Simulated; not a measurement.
# GeF4 under a change: F → Cl

The parent structure is GeF4 (space group I-43m, No. 217; a = 5.631 Å).

Perturbation: full substitution F → Cl; the structure is relaxed again.

All numbers come from PBEsol, PAW, 420 eV (scalar-relativistic without spin-orbit coupling). k-mesh 6×6×6 (Γ-centred); smearing 0.05 eV (Fermi–Dirac), for the changed cell.

| quantity | base | changed | shift |
|---|---|---|---|
| volume per atom | 17.85 Å³ | 43.27 Å³ | +25.42 Å³ |
| lattice parameter a | 5.631 Å | 7.564 Å | +1.933 Å |
| space group | I-43m (No. 217) | I-43m (No. 217) | – |
| shortest interatomic distance | 1.701 Å | 2.121 Å | +0.420 Å |
| band gap | 5.68 eV | 4.25 eV | -1.43 eV |
| gap character | indirect, H → Γ | indirect, H → Γ | – |
| smallest direct gap | 6.06 eV | 4.39 eV | -1.67 eV |
| width of the top valence band | 0.39 eV | 0.34 eV | -0.044 eV |
| electron mass | 0.83 mₑ (at Γ) | 1.9 mₑ (at Γ) | – |

Final structure:

```
CELL_PARAMETERS angstrom
     -3.78188     3.78188     3.78188
      3.78188    -3.78188     3.78188
      3.78188     3.78188    -3.78188
ATOMIC_POSITIONS crystal
  Ge 0.00000 0.00000 0.00000
  Cl 0.00000 0.67619 0.00000
  Cl 0.32381 0.32381 0.32381
  Cl 0.67619 0.00000 0.00000
  Cl 0.00000 0.00000 0.67619
```

Effective masses come from finite differences of ±0.01 Å⁻¹. Both crystals consist of separate tetrahedral molecules held together largely by dispersion, which PBEsol without a correction misses: the volume and lattice parameter of GeCl4 come out much too large, and so do their shifts from GeF4. The bond lengths within the molecules are little affected. Stability against distortions was not tested. As relaxed here, GeCl4 is a hypothetical phase, not in the database extracts checked.
